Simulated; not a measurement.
**A series of runs on a (100) slab of Te2Mo (cut from a parent of space group no. 194; 18 atoms in the cell)**

```yaml
crystal:
  lattice:
    - [3.62520, 0.00000, 0.00000]
    - [0.00000, 14.89240, 0.00000]
    - [0.00000, 0.00000, 18.23450]
  atoms:
    - { symbol: Te, position: [0.25000, 0.62782, 0.38710] }
    - { symbol: Te, position: [0.25000, 0.37218, 0.27420] }
    - { symbol: Te, position: [0.25000, 0.12782, 0.27420] }
    - { symbol: Te, position: [0.25000, 0.87218, 0.38710] }
    - { symbol: Te, position: [0.75000, 0.62782, 0.55645] }
    - { symbol: Te, position: [0.75000, 0.37218, 0.44355] }
    - { symbol: Te, position: [0.75000, 0.12782, 0.44355] }
    - { symbol: Te, position: [0.75000, 0.87218, 0.55645] }
    - { symbol: Te, position: [0.25000, 0.62782, 0.72579] }
    - { symbol: Te, position: [0.25000, 0.37218, 0.61290] }
    - { symbol: Te, position: [0.25000, 0.12782, 0.61290] }
    - { symbol: Te, position: [0.25000, 0.87218, 0.72579] }
    - { symbol: Mo, position: [0.25000, 0.25000, 0.38710] }
    - { symbol: Mo, position: [0.25000, 0.75000, 0.27420] }
    - { symbol: Mo, position: [0.75000, 0.25000, 0.55645] }
    - { symbol: Mo, position: [0.75000, 0.75000, 0.44355] }
    - { symbol: Mo, position: [0.25000, 0.25000, 0.72579] }
    - { symbol: Mo, position: [0.25000, 0.75000, 0.61290] }
```

Base run A: PBE, PAW files run with an electronic-structure code, self-consistent single point.

Its settings: basis.ecutwfc = 30.9 Ry; kpoints.mp_grid.grid = 4 1 1; hamiltonian.xc = pbe; hamiltonian.pseudopotentials = {kind: paw} (the program's default PAW files); scf.occupations.method = cold; scf.occupations.width = 0.0073 Ry.

The starting cell comes from a database of computed structures (which also holds hypothetical and non-ambient phases and stackings), without a prior relaxation at this level. The slab is cut from that crystal, and its faces are unrelaxed. Its lattice was rescaled in the plane by a random factor within 2.5 % of one. Spin polarisation is off. In the base run, forces exceed 1 eV/Å. Without a gap this mesh is coarse (it stands for a supercell whose shortest in-plane vector is 15 Å).

ΔF is the free energy per atom less that of run A. 

| run | kpoints.mp_grid.grid, kpoints.mp_grid.shift | ΔF (meV/atom) | largest force (eV/Å) | k-points |
|---|---|---|---|---|
| A | 4 1 1, default | 0.00 | 2.898 | 3 |
| B | 1 1 1, default | 693.8 | 2.615 | 1 |
| C | 1 1 1, 0.5 0.5 0 | -378.2 | 2.510 | 1 |
| D | 2 1 1, default | 14.0 | 2.330 | 2 |
| E | 2 1 1, 0.5 0.5 0 | 84.7 | 3.175 | 1 |
| F | 3 1 1, default | -17.3 | 2.808 | 2 |
| G | 3 1 1, 0.5 0.5 0 | 45.1 | 2.850 | 2 |
| H | 4 1 1, 0.5 0.5 0 | 5.4 | 2.746 | 2 |
| I | 4 1 1, 0.5 0 0 | 11.4 | 2.708 | 2 |

Run F against A: The free energy falls by 17.3 meV/atom and the largest force goes from 2.898 to 2.808 eV/Å.

Run E against A: The free energy goes up by 84.7 meV/atom and the largest force goes from 2.898 to 3.175 eV/Å.

Run C against A: The free energy falls by 378 meV/atom and the largest force goes from 2.898 to 2.510 eV/Å.

Keys are those of the program.
